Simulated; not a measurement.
The reference is MoS₂ in the 3R-MoS2 type structure (space group R3m, No. 160; layered, stacked along the Cartesian z axis).

```yaml
crystal:
  lattice:
    - [1.55780, 0.89940, 5.78545]
    - [-1.55780, 0.89940, 5.78545]
    - [0.00000, -1.79879, 5.78545]
  atoms:
    - { symbol: Mo, position: [0.00004, 0.00004, 0.00004] }
    - { symbol: S, position: [0.75647, 0.75647, 0.75647] }
    - { symbol: S, position: [0.57679, 0.57679, 0.57679] }
```

Levels (PAW): PBEsol-D3(BJ) (420 eV, spin-orbit coupling left out); PBEsol+SOC (420 eV, noncollinear with spin-orbit coupling).

The geometry is relaxed with PBEsol-D3(BJ).

| Property | Result |
|---|---|
| PBEsol-D3(BJ) band gap | 0.50 eV |
| PBEsol-D3(BJ) smallest direct gap | 1.87 eV |
| PBEsol-D3(BJ) hole mass | 1.1 mₑ along k, 0.46 mₑ across (at T) |

Q: What does PBEsol+SOC give at this geometry for the band gap, smallest direct gap and hole mass?

A: The band gap falls by 0.028 eV, from 0.50 eV to 0.48 eV; the smallest direct gap shrinks by 0.08 eV (1.87 eV → 1.79 eV); the hole mass stays 1.1 mₑ along k, 0.46 mₑ across (at T).

Single points use the geometry relaxed with PBEsol-D3(BJ). Differences between runs with and without spin-orbit coupling are approximate. Masses are band curvatures over ±0.01 Å⁻¹ around the edge. Along k means along the line from Γ to the band edge. No phonon test of stability was made.
